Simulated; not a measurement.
Consider CdS in the zinc blende structure (space group F-43m, No. 216; a = 5.824 Å). Axes: x, y, z lie along the cube axes.

All numbers come from PBEsol, no spin-orbit coupling.

For the base:

```
Quantity                             Value
---------------------  -------------------
Valence-band top at Γ  0.00, 0.00, 0.00 eV
```

Modification: uniaxial strain ε_zz = +1.00 %, all other strain components held at zero, atoms relaxed at fixed cell.

What happens to the energy relative to the base?

The energy grows by 0.6 meV/atom.

What happens to the valence-band top at Γ?

The valence-band top at Γ (three highest levels, from the VBM) changes from 0.00, 0.00, 0.00 eV to 0.00, 0.00, -0.03 eV.

The levels and masses belong to the bands next to the band gap. No phonon test of stability was made.
